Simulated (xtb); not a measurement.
xtb 6.7.1, GFN2-xTB: Al2(mu-NMe2)2(Cl)4 (C[N](C)[Al]([Cl])[Cl].C[N](C)[Al]([Cl])[Cl]), 24 atoms. The geometry is a generated start, not checked to be a minimum at this level.

```yaml
run_flags: --grad
method: GFN2-xTB
"--acc": 1 (default)
"--etemp (K)": 300 (default)
basis_functions: 96
valence_electrons: 72
```

```xyz
24

Al     1.2768     0.1000     0.6663
Al    -1.4404    -0.0905     0.0142
N     -0.1002     1.4020     0.0037
C     -0.3909     2.5286     0.9009
C      0.1823     1.9385    -1.3346
H      0.4704     3.2006     0.9674
H     -1.2529     3.0972     0.5384
H     -0.6166     2.1533     1.8984
H     -0.6850     2.4809    -1.7224
H      1.0388     2.6187    -1.3035
H      0.4141     1.1229    -2.0193
Cl     1.3777     0.1720     2.6933
Cl     2.9512     0.1728    -0.4879
N      0.0776    -1.4014     0.0917
C     -0.0784    -2.5006     1.0538
C      0.4304    -1.9755    -1.2140
H     -0.8770    -3.1783     0.7373
H      0.8517    -3.0702     1.1415
H     -0.3326    -2.0973     2.0332
H      0.5455    -1.1796    -1.9495
H      1.3726    -2.5275    -1.1499
H     -0.3541    -2.6554    -1.5592
Cl    -2.4549    -0.1017     1.7736
Cl    -2.4059    -0.2095    -1.7735
```

One run each on 1 thread. Values of broydamp tried: 0.02, 0.05, 0.1, 0.2, 0.4 (default), 0.6, 0.8, 1.

### Question
Which value of broydamp needs the fewest SCC iterations, and what happens away from it?

### Answer
Fewest SCC iterations, within one of each other: 0.4 (default) with 16, 0.6 with 15, 0.8 with 15, 1 with 16. The count rises to 26 at 0.02. All converge to one solution.

| broydamp | SCC iterations | end |
|---|---|---|
| 0.02 | 26 | same solution |
| 0.05 | 22 | same solution |
| 0.1 | 20 | same solution |
| 0.2 | 17 | same solution |
| 0.4 (default) | 16 | same solution |
| 0.6 | 15 | same solution |
| 0.8 | 15 | same solution |
| 1 | 16 | same solution |
